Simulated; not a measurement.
Data:

```
CELL_PARAMETERS angstrom
      4.10917     0.00000     0.00000
      0.00000     4.10917     0.00000
      0.00000     0.00000     4.12949
ATOMIC_POSITIONS crystal
  Ba 0.50000 0.50000 0.50000
  Sn 0.00000 0.00000 0.00000
  O  0.00000 0.50000 0.00000
  O  0.50000 0.00000 0.00000
  O  0.00000 0.00000 0.50000
```

These are PBEsol with spin-orbit coupling, rigid bands (plane waves, PAW) values and carry that method's errors. Condition of this run: biaxial stress xx = yy = 1 GPa (compression positive) (the target of the relaxation). Cell: cell and atoms relaxed with PBEsol, then loaded as said.

Problem. Predict the conductivity mass (n e² τ/σ) of dilute electrons at 300 K, by direction if it differs.

Solution. 0.173 mₑ.

Problem. What conductivity effective mass do dilute holes have at 300 K?

Solution. 1.83 (x), 1.83 (y), 2.1 (z) mₑ.

Problem. And the band gap?

Solution. 0.91 eV at this level; semilocal functionals usually fall short of the measured gap.

Rigid bands, one relaxation time for all states, no polarons.
